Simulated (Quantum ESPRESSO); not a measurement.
**Quantum ESPRESSO run on Cd (P-3m1, 2 atoms in the cell): self-consistent single point**

Level of theory: PBE, GBRV 1.5 ultrasoft (PBE) pseudopotentials (plane waves; Quantum ESPRESSO).

Input as run:

```fortran
&control
 calculation = 'scf',
 prefix = 'Cd',
 outdir = './tmp',
 pseudo_dir = './',
 tprnfor = .true.,
 tstress = .true.,
/
&system
 ibrav = 4,
 celldm(1) = 5.6144892240,
 celldm(3) = 1.885906200114,
 nat = 2,
 ntyp = 1,
 ecutwfc = 40,
 ecutrho = 200,
 occupations = 'smearing',
 smearing = 'gaussian',
 degauss = 0.0073499,
/
&electrons
 conv_thr = 1.0e-11,
 mixing_beta = 0.4,
/
ATOMIC_SPECIES
Cd   112.4140  cd_pbe_v1.uspp.F.UPF
ATOMIC_POSITIONS crystal
Cd    0.3333333333    0.6666666667    0.2589240000
Cd    0.6666666667    0.3333333333    0.7500000000
K_POINTS automatic
9 9 4  0 0 0
```

The program printed (abridged):

```
     G-vector sticks info
     --------------------
     sticks:   dense  smooth     PW     G-vecs:    dense   smooth      PW
     Sum         433     349    109                13799     9811    1801

     bravais-lattice index     =            4
     lattice parameter (alat)  =       5.6145  a.u.
     unit-cell volume          =     289.0557 (a.u.)^3
     number of atoms/cell      =            2
     number of atomic types    =            1
     number of electrons       =        24.00
     number of Kohn-Sham states=           16
     kinetic-energy cutoff     =      40.0000  Ry
     charge density cutoff     =     200.0000  Ry
     scf convergence threshold =      1.0E-11
     mixing beta               =       0.4000
     number of iterations used =            8  plain     mixing
     Exchange-correlation= SLA  PW   PBE  PBE
                           (   1   4   3   4   0   0   0)

     crystal axes: (cart. coord. in units of alat)
               a(1) = (   1.000000   0.000000   0.000000 )
               a(2) = (  -0.500000   0.866025   0.000000 )
               a(3) = (   0.000000   0.000000   1.885906 )

     reciprocal axes: (cart. coord. in units 2 pi/alat)
               b(1) = (  1.000000  0.577350 -0.000000 )
               b(2) = (  0.000000  1.154701  0.000000 )
               b(3) = (  0.000000 -0.000000  0.530249 )

     ./cd_pbe_v1.uspp.F.UPF
     Pseudo is Ultrasoft + core correction, Zval = 12.0
     Using radial grid of  889 points,  6 beta functions with:
     Q(r) pseudized with  6 coefficients,  rinner =    1.000   1.000   1.000
                                                       1.000   1.000

     atomic species   valence    mass     pseudopotential
     Cd               12.00   112.41400     Cd( 1.00)

      6 Sym. Ops. (no inversion) found

   Cartesian axes

     site n.     atom                  positions (alat units)
         1        Cd     tau(   1) = (  -0.0000000   0.5773503   0.4883064  )
         2        Cd     tau(   2) = (   0.5000000   0.2886751   1.4144297  )

     number of k points=    43  Gaussian smearing, width (Ry)=  0.0073
                       cart. coord. in units 2pi/alat
        k(    1) = (   0.0000000   0.0000000   0.0000000), wk =   0.0061728
        k(    2) = (   0.0000000   0.0000000   0.1325623), wk =   0.0123457
        k(    3) = (   0.0000000   0.0000000  -0.2651245), wk =   0.0061728
   [... 40 lines left out ...]

     Dense  grid:    13799 G-vectors     FFT dimensions: (  25,  25,  48)

     Smooth grid:     9811 G-vectors     FFT dimensions: (  24,  24,  45)

     Initial potential from superposition of free atoms

     starting charge      22.9999, renormalised to      24.0000

     negative rho (up, down):  4.519E-02 0.000E+00

     Self-consistent Calculation

     iteration #  1     ecut=    40.00 Ry     beta= 0.40
     Davidson diagonalization with overlap
     ethr =  1.00E-02,  avg # of iterations =  2.7

     negative rho (up, down):  4.334E-02 0.000E+00

     total energy              =    -229.38065108 Ry
     estimated scf accuracy    <       0.31438702 Ry

     iteration #  2     ecut=    40.00 Ry     beta= 0.40
     Davidson diagonalization with overlap
     ethr =  1.31E-03,  avg # of iterations =  2.0

     negative rho (up, down):  4.354E-02 0.000E+00

     total energy              =    -229.44165708 Ry
     estimated scf accuracy    <       0.00621657 Ry

     iteration #  3     ecut=    40.00 Ry     beta= 0.40
     Davidson diagonalization with overlap
     ethr =  2.59E-05,  avg # of iterations =  4.4

     negative rho (up, down):  4.437E-02 0.000E+00

     total energy              =    -229.44331398 Ry
     estimated scf accuracy    <       0.00136041 Ry

   [... 7 blocks of this kind left out ...]

     iteration # 11     ecut=    40.00 Ry     beta= 0.40
     Davidson diagonalization with overlap
     ethr =  1.00E-13,  avg # of iterations =  8.2

     negative rho (up, down):  4.452E-02 0.000E+00

     total energy              =    -229.44351760 Ry
     estimated scf accuracy    <          1.5E-11 Ry

     iteration # 12     ecut=    40.00 Ry     beta= 0.40
     Davidson diagonalization with overlap
     ethr =  1.00E-13,  avg # of iterations =  2.0

     negative rho (up, down):  4.452E-02 0.000E+00

     End of self-consistent calculation

          k = 0.0000 0.0000 0.0000 (  1221 PWs)   bands (ev):

     1.9304   2.2037   2.5845   2.5845   2.6373   2.6373   2.8955   3.1127
     3.1127   3.3713   3.3713   8.7319   8.8298  22.2691  25.8143  26.6645

          k = 0.0000 0.0000 0.1326 (  1233 PWs)   bands (ev):

     1.9687   2.1636   2.5827   2.5827   2.6219   2.6219   3.1594   3.1594
     3.2717   3.3422   3.3422   6.2555  11.9219  19.5294  25.8569  26.9054

   [... 41 blocks of this kind left out ...]

     the Fermi energy is    12.0978 ev

!    total energy              =    -229.44351760 Ry
     estimated scf accuracy    <          1.9E-13 Ry
     smearing contrib. (-TS)   =      -0.00056235 Ry
     internal energy E=F+TS    =    -229.44295525 Ry

     The total energy is F=E-TS. E is the sum of the following terms:
     one-electron contribution =     -34.83406940 Ry
     hartree contribution      =      42.07916793 Ry
     xc contribution           =     -78.77306692 Ry
     ewald contribution        =    -157.91498686 Ry

     convergence has been achieved in  12 iterations

     negative rho (up, down):  4.452E-02 0.000E+00

     Forces acting on atoms (cartesian axes, Ry/au):

     atom    1 type  1   force =     0.00000000    0.00000000   -0.00497266
     atom    2 type  1   force =     0.00000000    0.00000000    0.00497266

     Total force =     0.007032     Total SCF correction =     0.000001

     negative rho (up, down):  4.452E-02 0.000E+00
          total   stress  (Ry/bohr**3)                   (kbar)     P=       35.05
   0.00021950   0.00000000   0.00000000           32.29        0.00        0.00
   0.00000000   0.00021950   0.00000000            0.00       32.29        0.00
   0.00000000   0.00000000   0.00027580            0.00        0.00       40.57

   JOB DONE.
```

The run converged in 12 iterations.

The starting cell has typed, rounded lattice constants, without a prior relaxation at this level. Its lattice was rescaled by up to half a per cent. One atom was moved a little off its site on purpose. With a pressure of about 4 GPa the cell is away from its equilibrium volume at this level.
